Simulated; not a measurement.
Start from GeF4 (space group I-43m, No. 217; a = 5.6287 Å).

The values are results of PBEsol/PAW, without spin-orbit coupling, earlier PAW set, not measurements.

Base values:

```
Quantity                       Value
-------------------  ---------------
Lattice parameter a          5.629 Å
Smallest direct gap          6.06 eV
Gap character        indirect, H → Γ
```

The change: cell and atoms relaxed at a pressure of 0.7 GPa.

Q: What happens to the lattice parameter a, smallest direct gap and gap character?

A: The lattice parameter a falls by 0.213 Å to 5.416 Å; the smallest direct gap decreases by 0.216 eV to 5.85 eV; the gap character remains indirect, H → Γ.

Load acts through the strain it causes; cell and atoms are relaxed under it. Whether these cells are dynamically stable was not tested.
